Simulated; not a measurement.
Given:

```
TiS2
1.0
    3.58397     0.00000     0.00000
   -1.79198     3.10381     0.00000
    0.00000     0.00000    18.78370
Ti S
1 2
Cartesian
  0.00000   0.00000   9.39185
  0.00000   2.06920  10.73864
  1.79198   1.03460   8.04506
```

Calculation: PBE, rigid bands (plane waves, PAW, scalar-relativistic). Condition of this run: biaxial strain +5 %. Geometry: cell and atoms relaxed with PBE, then loaded as said.

Problem. What conductivity effective mass do dilute electrons have at 300 K?

Solution. 0.80 mₑ in the plane of the sheet.

Problem. Predict the hole conductivity mass (n e² τ/σ) at 300 K, by direction if it differs.

Solution. 0.197 mₑ, the same in all directions in the plane of the sheet.

Problem. And the band gap?

Solution. 0.54 eV at this level; semilocal functionals usually fall short of the measured gap.

Rigid bands, one relaxation time for all states, no polarons. Spin-orbit coupling is left out; where it splits the top of the valence band it changes the hole mass and lowers the gap.
